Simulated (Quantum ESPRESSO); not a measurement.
A self-consistent single point of Ga₂Te₄O₁₁ (P1, 17 atoms in the cell) with Quantum ESPRESSO.

Level of theory: LDA (PZ), GBRV 1.5 ultrasoft (LDA) pseudopotentials (plane waves; Quantum ESPRESSO).

The change in words: lattice scaled by 0.985; ecutwfc: 50 Ry → 30 Ry; ecutrho: 250 Ry → 150 Ry. Reference geometry:
```yaml
crystal:
  lattice:
    - [5.13415, 0.00000, 0.00000]
    - [2.26655, 6.16400, 0.00000]
    - [0.03001, 2.28117, 7.90055]
  atoms:
    - { symbol: Ga, position: [0.63000, 0.57171, 0.38026] }
    - { symbol: Ga, position: [0.91518, 0.97731, 0.02366] }
    - { symbol: Te, position: [0.64733, 0.60653, 0.81926] }
    - { symbol: Te, position: [0.32446, 0.19493, 0.73435] }
    - { symbol: Te, position: [0.85019, 0.99223, 0.40106] }
    - { symbol: Te, position: [0.21253, 0.44783, 0.18998] }
    - { symbol: O, position: [0.57246, 0.17600, 0.90429] }
    - { symbol: O, position: [0.00597, 0.45188, 0.81443] }
    - { symbol: O, position: [0.13597, 0.97671, 0.86287] }
    - { symbol: O, position: [0.53407, 0.53349, 0.62147] }
    - { symbol: O, position: [0.90178, 0.12534, 0.17613] }
    - { symbol: O, position: [0.99373, 0.38643, 0.39613] }
    - { symbol: O, position: [0.56217, 0.25279, 0.41469] }
    - { symbol: O, position: [0.61874, 0.89867, 0.69275] }
    - { symbol: O, position: [0.63460, 0.86833, 0.34213] }
    - { symbol: O, position: [0.88461, 0.68886, 0.04587] }
    - { symbol: O, position: [0.27300, 0.68616, 0.22080] }
```

Reference input (self-consistent single point, DFT, LDA (PZ), plane waves, GBRV 1.5 ultrasoft (LDA) pseudopotentials): ecutwfc = 50 Ry; ecutrho = 250 Ry; occupations = fixed; potentials = {Ga: ga_lda_v1.4.uspp.F.UPF, Te: te_lda_v1.uspp.F.UPF, O: o_lda_v1.2.uspp.F.UPF}; K_POINTS = automatic 4 3 2 0 0 0; nbnd = 68; conv_thr = 1e-11 Ry. This run's input differs from it in these lines:

```diff
@@ -12,4 +12,4 @@
     ntyp = 3
-    ecutwfc = 50
-    ecutrho = 250
+    ecutwfc = 30
+    ecutrho = 150
     occupations = 'fixed'
@@ -25,19 +25,19 @@
 ATOMIC_POSITIONS {angstrom}
-Ga    4.5417609041    4.3914834828    3.0042785638
-Ga    6.9144934029    6.0780918951    0.1868953871
-Te    4.7228143286    5.6075428154    6.4726195748
-Te    2.1296860285    2.8767399509    5.8017444565
-Te    4.3594205771    0.8669799403    3.1685704803
-Te    2.1118902163    3.1938184730    1.5009383985
-O     3.3651639297    3.1477007997    7.1444111569
-O     1.0793199845    4.6432689266    6.4344204204
-O     2.9377317335    7.9888081868    6.8171388151
-O     3.9698301325    4.7061172146    4.9099225848
-O     4.9192575699    1.1743682848    1.3915078943
-O     5.9897149432    3.2855970329    3.1296681770
-O     3.4716983563    2.5041685723    3.2762470626
-O     5.2343870748    7.1196801091    5.4731053198
-O     5.2365248683    6.1328325676    2.7029911277
-O     6.1044236385    4.3507702216    0.3624139837
-O     2.9634840400    4.7331654860    1.7444096170
+Ga    4.4736348965    4.3256110937    2.9592144747
+Ga    6.8107765521    5.9869205364    0.1840919619
+Te    4.6519726079    5.5234293595    6.3755304737
+Te    2.0977410037    2.8335885601    5.7147184622
+Te    4.2940295446    0.8539750785    3.1210420173
+Te    2.0802120931    3.1459111324    1.4784243671
+O     3.3146868203    3.1004849267    7.0372452020
+O     1.0631304675    4.5736195765    6.3379043055
+O     2.8936662513    7.8689757438    6.7148819356
+O     3.9102830900    4.6355252207    4.8362738921
+O     4.8454690015    1.1567526930    1.3706353173
+O     5.8998696584    3.2363129285    3.0827232475
+O     3.4196231720    2.4666058833    3.2271034541
+O     5.1558718298    7.0128846538    5.3910089028
+O     5.1579774926    6.0408399666    2.6624463412
+O     6.0128577366    4.2855086703    0.3569777848
+O     2.9190321071    4.6621679349    1.7182435246
 K_POINTS {automatic}
@@ -45,5 +45,5 @@
 CELL_PARAMETERS {angstrom}
-   5.1341500000     0.0000000000     0.0000000000
-   2.2665550000     6.1640020000     0.0000000000
-   0.0300110000     2.2811730000     7.9005490000
+   5.0571380000     0.0000000000     0.0000000000
+   2.2325570000     6.0715420000     0.0000000000
+   0.0295610000     2.2469550000     7.7820410000
```

Output (repeated stretches shortened):

```
     Self-consistent Calculation

     iteration #  1     ecut=    30.00 Ry     beta= 0.70

     total energy              =   -1288.03431819 Ry
     estimated scf accuracy    <       5.20327884 Ry

     iteration #  2     ecut=    30.00 Ry     beta= 0.70

     total energy              =   -1289.25950863 Ry
     estimated scf accuracy    <       7.12236800 Ry

     iteration #  3     ecut=    30.00 Ry     beta= 0.70

     total energy              =   -1290.54208776 Ry
     estimated scf accuracy    <       0.17655367 Ry

   [... 12 blocks of this kind left out ...]

     iteration # 16     ecut=    30.00 Ry     beta= 0.70

     total energy              =   -1290.61878370 Ry
     estimated scf accuracy    <          1.6E-11 Ry

     iteration # 17     ecut=    30.00 Ry     beta= 0.70
     End of self-consistent calculation

     highest occupied, lowest unoccupied level (ev):     6.1093    9.2814

!    total energy              =   -1290.61878370 Ry
     estimated scf accuracy    <          2.1E-12 Ry

     convergence has been achieved in  17 iterations

     Forces acting on atoms (cartesian axes, Ry/au):

     atom    1 type  1   force =    -0.05360788    0.02427080    0.06912506
     atom    2 type  1   force =    -0.05694262   -0.04633651   -0.01590810
     atom    3 type  2   force =    -0.27053609    0.06070038    0.10214431
     atom    4 type  2   force =    -0.10986233   -0.01841395   -0.09857782
     atom    5 type  2   force =     0.40601538    0.10559435    0.25674167
     atom    6 type  2   force =    -0.17648595   -0.31637994   -0.02384928
   [... lines left out ...]

     Total force =     1.012498     Total SCF correction =     0.000006

          total   stress  (Ry/bohr**3)                   (kbar)     P=      108.98
   0.00105158   0.00026678   0.00035557          154.69       39.24       52.31
   0.00026678   0.00103392   0.00031281           39.24      152.10       46.02
   0.00035557   0.00031281   0.00013709           52.31       46.02       20.17

   JOB DONE.
```

The run converged in 17 iterations. Against the reference run the free energy goes up by 155 meV/atom, the pressure goes from 9.67 to 10.90 GPa, the largest force goes from 10.041 to 12.65 eV/Å and the gap on the mesh goes from 3.026 to 3.172 eV.

The starting cell comes from a database of computed structures (which also holds hypothetical and non-ambient phases and stackings), without a prior relaxation at this level. Its atoms were displaced at random from the sites of space group no. 1. For this run, on top of that: lattice scaled by 0.985. Spin-orbit coupling is off. Forces in this geometry exceed 1 eV/Å.

Cost on one core of a shared machine: roughly 3 min.
